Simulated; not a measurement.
## What biaxial strain −2.15 %, plane normal [001], relaxed out of plane does to P

Base system: P (space group Cmce, No. 64; a = 3.323 Å, b = 10.186 Å, c = 4.158 Å; layered, stacked along the Cartesian y axis; relaxed with 0.1 eV smearing). Axes: x, y, z lie along a, b, c of the conventional cell.

One thing is altered: compressive biaxial strain of 2.15 % in the plane normal to [001], as in epitaxy on a mismatched substrate; the out-of-plane cell vector and the atoms relax.

The values are results of PBE-D3(BJ), spin-orbit coupling left out, earlier PAW set, not measurements. Settings: 18×18×14 k-points, 0.1 eV Fermi–Dirac smearing.

```csv
quantity,base,changed,shift
volume per atom,17.59 Å³,17.23 Å³,-0.36 Å³
space group,Cmce (No. 64),Cmce (No. 64),–
band gap,zero,zero,–
out-of-plane strain,–,+2.29 %,–
ratio −ε⊥/ε∥,–,1.06,–
```

Cost of the whole job for the changed cell (relaxation, final SCF and bands): around 110 core-seconds (rough).

No phonon test of stability was made. The zero or small gap of P can change with the level of theory.
